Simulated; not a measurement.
This concerns the surface energy of the ZnCu(110) slab, the mean of its two faces. Reaction: 7 ZnCu (CsCl type) → cell A.

Cell A: a slab of ZnCu (CsCl type, Pm-3m) cut along (110), 14 atoms, rectangular cell of 4.19 × 2.96 Å (12.4 Å²), symmetry Pmmm, 12.8 Å thick under 16 Å of vacuum, in-plane vectors held at the crystal's; planes from bottom to top: ZnCu × 7; all atoms within 0.5 Å of the crystal's sites, so no reconstruction; spin state with PBE: run without spin, k-point mesh 11×16×1.
```xyz
14
Lattice="4.1918 0.0000 0.0000 0.0000 2.9641 0.0000 0.0000 0.0000 28.5755" Properties=species:S:1:pos:R:3 pbc="T T T"
Zn     2.0959     1.4820     7.8918
Cu     0.0000     0.0000     8.0746
Zn     0.0000     1.4820    10.1256
Cu     2.0959     0.0000    10.0772
Zn     2.0959     1.4820    12.1858
Cu     0.0000     0.0000    12.2082
Zn     0.0000     1.4820    14.2878
Cu     2.0959     0.0000    14.2878
Zn     2.0959     1.4820    16.3897
Cu     0.0000     0.0000    16.3673
Zn     0.0000     1.4820    18.4499
Cu     2.0959     0.0000    18.4983
Zn     2.0959     1.4820    20.6837
Cu     0.0000     0.0000    20.5009
```

Reference: ZnCu (CsCl type, Pm-3m), 2 atoms in the cell, a perfect crystal on lattice vectors that match the other cells'; spin state with PBE: run without spin, k-point mesh 11×16×22 on the run's own vectors.

Plane-wave PAW calculations with the program, its PAW set soft_1, cutoff 420 eV. The structures are at rest with PBE, within the held lattices. Neutral cells; Fermi-Dirac smearing of at most 0.10 eV in the solids, energies taken to zero width. A dispersion term (D3(BJ), or D4 for r2SCAN) was computed beside these levels and is taken off wherever the name lacks it. Static lattices, no vibrational contributions. The structures are the rest points that the relaxations reached, not proven lowest. Values are for these cell sizes.

**Question.** Give the value at the level PBE.

**Answer.** 1.13 J/m², for 7 ZnCu (CsCl type) → cell A.
